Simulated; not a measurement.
Results of PBE-D3(BJ) (PAW) for MoS₂ (R3m, No. 160, 3 atoms in the cell; start mp-1434; this is the 3R polytype, a known phase beside the commoner 2H, which has another space group).

Rigid layers of the crystal as relaxed at this level are moved apart (every row is stretched beyond the equilibrium spacing):

```csv
run,layer repeat (Å),energy against free layers (meV/Å²),gap on the mesh (eV)
1,6.2821,-31.27,1.033
2,6.4821,-28.68,1.184
3,6.8821,-22.80,1.432
4,7.4821,-15.28,1.639
5,9.4821,-4.30,1.773
```

The energy still falls towards the shortest repeat shown, 6.28 Å, where the layers still attract each other, so the minimum lies at a shorter repeat than any in the table.

Spin–orbit coupling is not included.

A start named mp-… is a Materials Project structure, which need not be a measured phase.
